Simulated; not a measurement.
Abridged output:

```
Pseudopotential: Cs, paw, valence charge 9
Pseudopotential: Pb, paw, valence charge 14
Pseudopotential: F, paw, valence charge 7
Crystal: 5 atoms, lattice volume = 112.887 Å³
Basis set: ecut = 500 eV, 2897 PW (Γ), exchange–correlation on 144×144×144 points (64 copies of the dense FFT grid, shifted against one another)
Bands: 27, of which v1, the nominal top of the filled ones, is band 22 counted from 1 (21 counted from 0)
Symmetry: 48 space group operations
k-points: 20 of 343
Functional: x = r2scan, c = r2scan; τ floored in thin density (d = 2e-4 eV/Å³)
SCF iter   1: F=—  HF=-20040.765486 eV  |F-HF|=—  |Δ(HF+E_count)|=         —  Δρ=8.38e-3  dr2=7.70e-2  dr2_τ=8.14e-2  ethr=1.77e-3  ⟨swp⟩=6.8  Hψ=2557  notcnv=0
SCF iter   2: F=—  HF=-20040.830785 eV  |F-HF|=—  |Δ(HF+E_count)|=   6.53e-2  Δρ=3.69e-3  dr2=7.21e-3  dr2_τ=1.60e-3  ethr=1.75e-4  ⟨swp⟩=2.8  Hψ=1239  notcnv=0  defer=20
SCF 1 converged in 8 iterations: F = -20040.829037 eV  dr2 = 1.38e-10
SCF converged after 8 iterations
Free energy (F): -20040.829037 eV
Internal energy: -20040.829037 eV  (E = F + TS)
E sigma→0 (E₀):  -20040.829037 eV
Fermi energy:    6.736091 eV
--- Forces (eV/Å), atoms counted from 1 ---
  atom   1  Cs    -0.00000000    -0.00000000     0.00000000
  atom   2  Pb     0.00000000    -0.00000000    -0.00000000
  atom   3  F      0.00000000     0.00000000    -0.00000000
  atom   4  F      0.00000000     0.00000000    -0.00000000
  atom   5  F      0.00000000    -0.00000000    -0.00000000
--- Stress (GPa, compression-positive) ---
        0.007054       0.000000       0.000000
        0.000000       0.007054       0.000000
       -0.000000       0.000000       0.007054
  P = ⅓ Tr σ = 0.0071 GPa (0.071 kbar)
```

What was computed, and what are the main results?

CsPbF3, 5 atoms in the cell, with r2SCAN, spin-orbit coupling left out. The last SCF converged to F = -20040.829037 eV, or -4008.1658 eV per atom, at a pressure of 0.01 GPa. The total energy compares only with runs of the same code, potentials and settings.

With Pb present, leaving out spin-orbit coupling can change the band edges. Stability against distortions was not tested. The cell was made from CsPbBr3 by this change: Br → F; the result is a model cell. Many cubic perovskites are stable only at high temperature; tilts and polar distortions were not tested.
